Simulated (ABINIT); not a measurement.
```yaml
crystal:
  lattice:
    - [0.00000, 3.05082, 3.05082]
    - [3.05082, 0.00000, 3.05082]
    - [3.05082, 3.05082, 0.00000]
  atoms:
    - { symbol: Pb, position: [0.00000, 0.00000, 0.00000] }
    - { symbol: Se, position: [0.50000, 0.50000, 0.50000] }
```

Level of theory: PBE, norm-conserving pseudopotentials (PseudoDojo nc-sr-05 PBE standard) (plane waves; ABINIT).

The set-up and first iterations of an ABINIT log for PbSe (Fm-3m, 2 atoms in the cell):

```
 DATASET    1 : space group Fm -3 m (#225); Bravais cF (face-center cubic)

 DATASET    2 : space group Fm -3 m (#225); Bravais cF (face-center cubic)

 DATASET    3 : space group Fm -3 m (#225); Bravais cF (face-center cubic)

 -outvars: echo values of preprocessed input variables --------
            acell      8.1532442259E+00  8.1532442259E+00  8.1532442259E+00 Bohr
              asr           0
           chneut           0
             ecut      4.30000000E+01 Hartree
           getddk1          0
           getddk2          0
           getddk3          2
           getwfk1          0
           getwfk2          1
           getwfk3          1
             iscf1          7
             iscf2         -3
             iscf3          7
              ixc     -101130
           jdtset        1    2    3
           kptopt1          1
           kptopt2          2
           kptopt3          2
   [... lines left out ...]
           tolvrs3     1.00000000E-09
           tolwfr1     0.00000000E+00
           tolwfr2     1.00000000E-20
           tolwfr3     0.00000000E+00
            typat      1  2
             xred      0.0000000000E+00  0.0000000000E+00  0.0000000000E+00
                       5.0000000000E-01  5.0000000000E-01  5.0000000000E-01
            znucl       82.00000   34.00000

== DATASET  1 ==================================================================

 Real(R)+Recip(G) space primitive vectors, cartesian coordinates (Bohr,Bohr^-1):
 R(1)=  0.0000000  5.7652143  5.7652143  G(1)= -0.0867270  0.0867270  0.0867270
 R(2)=  5.7652143  0.0000000  5.7652143  G(2)=  0.0867270 -0.0867270  0.0867270
 R(3)=  5.7652143  5.7652143  0.0000000  G(3)=  0.0867270  0.0867270 -0.0867270
 Unit cell volume ucvol=  3.8324488E+02 bohr^3
 Angles (23,13,12)=  6.00000000E+01  6.00000000E+01  6.00000000E+01 degrees

 getcut: wavevector=  0.0000  0.0000  0.0000  ngfft=  50  50  50
         ecut(hartree)=     43.000   => boxcut(ratio)=   2.07833

12 -101130 3 -1 1692                          pspcod,pspxc,lmax,lloc,mmax
     nproj     3     2     2     1

12 -101130 2 -1 1214                          pspcod,pspxc,lmax,lloc,mmax
     nproj     2     2     2     0

   1.98583074E+03                                ecore*ucvol(ha*bohr**3)

_setup2: Arith. and geom. avg. npw (full set) are    5161.703    5161.638
--- !BeginCycle
solver: {iscf: 7, nstep: 50, nline: 4, wfoptalg: 0, }
tolerances: {tolvrs: 1.00E-16, }
...

     iter   Etot(hartree)      deltaE(h)  residm     vres2
 ETOT  1  -186.45006589288    -1.865E+02 1.408E+00 8.681E+02
 ETOT  2  -190.97255211466    -4.522E+00 3.347E-02 1.525E+03
 ETOT  3  -191.12574731729    -1.532E-01 2.518E-03 2.923E+02
 ETOT  4  -191.15394576349    -2.820E-02 1.078E-03 6.184E+01
 ETOT  5  -191.16034951107    -6.404E-03 1.230E-04 7.452E+00
```

**Question.** How does the run end?

**Answer.** The run ended unconverged in one of its stages. The ground state stops at its limit of 50 steps with a potential residual of 2.286E-15, above the very tight tolvrs of 1e-16, though its energy has settled. The later stages still run and print phonon frequencies, which aren't to be taken as converged. The log goes on:

```
   [... 41 lines left out ...]
 ETOT 47  -191.16129837136    -1.705E-12 1.119E-13 3.756E-14
 ETOT 48  -191.16129837136     2.188E-12 7.366E-13 6.959E-14
 ETOT 49  -191.16129837135     7.674E-13 4.227E-14 7.077E-14
 ETOT 50  -191.16129837134     9.607E-12 2.792E-13 2.286E-15

 Cartesian components of stress tensor (hartree/bohr^3)
  sigma(1 1)= -9.82790599E-05  sigma(3 2)=  0.00000000E+00
  sigma(2 2)= -9.82790599E-05  sigma(3 1)=  0.00000000E+00
  sigma(3 3)= -9.82790599E-05  sigma(2 1)=  0.00000000E+00
 scprqt:  WARNING -
  nstep=   50 was not enough SCF cycles to converge;
  potential residual=  2.286E-15 exceeds tolvrs=  1.000E-16

 ----iterations are completed or convergence reached----

 reduced coordinates (array xred) for    2 atoms
       0.000000000000      0.000000000000      0.000000000000
       0.500000000000      0.500000000000      0.500000000000
 cartesian forces (eV/Angstrom) at end:
    1     -0.00000000000000    -0.00000000000000    -0.00000000000000
    2     -0.00000000000000    -0.00000000000000    -0.00000000000000
 frms,max,avg= 0.0000000E+00 0.0000000E+00   0.000E+00  0.000E+00  0.000E+00 e/A
 length scales=  8.153244225873  8.153244225873  8.153244225873 bohr
              =  4.314511020400  4.314511020400  4.314511020400 angstroms
 Fermi (or HOMO) energy (hartree) =   0.18256   Average Vxc (hartree)=  -0.36957
 Eigenvalues (hartree) for nkpt=   8  k points:
 prteigrs : prtvol=0 or 1, do not print more k-points.

--- !EnergyTerms
   [... lines left out ...]
total_energy        : -1.91161298371345E+02
-Cartesian components of stress tensor (GPa)         [Pressure=  2.8915E+00 GPa]
 Unit cell volume ucvol=  3.8324488E+02 bohr^3
 scprqt:  WARNING -
  WARNING : still subject to testing - especially symmetries.
 Unit cell volume ucvol=  3.8324488E+02 bohr^3
   [... lines left out ...]
   1.039943E-05
 Phonon frequencies in cm-1    :
- -7.378697E+01 -7.378697E+01 -6.559414E+01 -1.695645E+00 -1.695645E+00
-  2.282410E+00

  Phonon at Gamma, with non-analyticity in the
  direction (cartesian coordinates)  0.00000  0.00000  1.00000
 Phonon energies in Hartree :
  -3.361982E-04 -3.361982E-04 -2.988689E-04 -7.725929E-06 -7.725929E-06
   1.039943E-05
 Phonon frequencies in cm-1    :
- -7.378697E+01 -7.378697E+01 -6.559414E+01 -1.695645E+00 -1.695645E+00
-  2.282410E+00

 Calculation completed.
```

The starting cell has typed, rounded lattice constants, without a prior relaxation at this level. Its lattice was rescaled by up to half a per cent. The frequencies listed under "with non-analyticity" hold the LO-TO term for that direction. Negative values stand for imaginary frequencies. They were found on a coarse 4 4 4 k-mesh, to which phonons of a narrow-gap crystal like PbSe are sensitive, and without the acoustic sum rule, so they don't show that the crystal is unstable.

The run was DFT, PBE, plane waves, norm-conserving pseudopotentials (PseudoDojo nc-sr-05 PBE standard). Main settings of its input:

```
key                                    value
----------  --------------------------------
pseudos                     [Pb.upf, Se.upf]
ecut                                   86 Ry
occopt                                     1
ngkpt                                  4 4 4
nshiftk                                    1
shiftk                                 0 0 0
potentials  PseudoDojo nc-sr-05 PBE standard
nband                                     15
kptopt                                     1
istwfk                                    *1
nstep                                     50
tolvrs1                                1e-16
```
